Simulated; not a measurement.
## Pulling apart fcc Rh on a (210) plane

A periodic column of 15 atoms of fcc Rh on a (210) plane, 12.8 Å high with a cross-section of 16.40 Å², is opened rigidly by δ between two planes (Rh and Rh) that lie 0.86 Å apart in the crystal; no atom relaxes. E is the energy per area over the closed crystal. It reaches 5.25 J/m² at δ = 3.5 Å and 5.334 J/m² at 7 Å, which is taken as W, the work of separation into unrelaxed faces. Rose's binding relation, made for metals, has E = W·[1 - (1 + t)·exp(-t)] with t = δ/λ, so each row gives a t, and t should be a line through zero in δ. At large t a small error in W moves t much: 1 % in W is about 0.05 at t = 3. All values below come from PBE (plane waves to 420 eV, PAW). All rows share a 12×10×4 k mesh and Fermi-Dirac smearing of 0.1 eV (energies taken to zero smearing), without spin polarisation or spin-orbit coupling.

```csv
δ (Å),t,E (J/m²)
0.30,0.51,0.493
0.45,0.75,0.926
0.60,0.99,1.386
0.80,1.30,1.989
1.00,1.61,2.552
1.70,?,?
```

Taking a straight line for t over the 5 complete rows: With u = δ - 0.63, the rows have u = -0.33000, -0.18000, -0.03000, 0.17000, 0.37000. Means: u 0, t 1.032. About the means, the sum of products is 0.48370 and the sum of squares of u is 0.30800; the slope is their ratio. Least squares gives t = 1.032 + 1.570·u. Residuals (row less fit): -0.004, 0.001, 0.005, 0.001, -0.003; standard error 0.004 (degrees of freedom: 3). The slope gives λ = 0.64 Å, and the line's value at δ = 0 is 0.04, where the relation has zero. The relation's largest opening stress is W/(e·λ) = 5.334/(2.718 × 0.64) × 10 = 31 GPa; the steepest step between computed openings has 31 GPa.

Q: Estimate the missing t (δ = 1.70); what did the run itself give?

A: u = 1.07000, so t = 1.032 + 1.570 × 1.07000 = 2.712. The calculation gives 2.76, 0.048 above the prediction (2.1 % of the range of t in the table). The row lies outside the fitted rows, so this is an extrapolation.

 Openings of 0.15, 1.3, 2.2 and 2.8 Å were run too and aren't shown. Only series are tabulated where E rises all the way to W of 0.6 J/m² or more and the shown t lie near a line through zero, so the table doesn't show how often the relation holds.

In energy, the predicted t means E = 5.334 × [1 - (1 + 2.71)·exp(-2.71)] = 4.02 J/m², against 4.06 J/m² from the run.

Each row is one calculation, so residuals can be the form's limits or numerical noise.
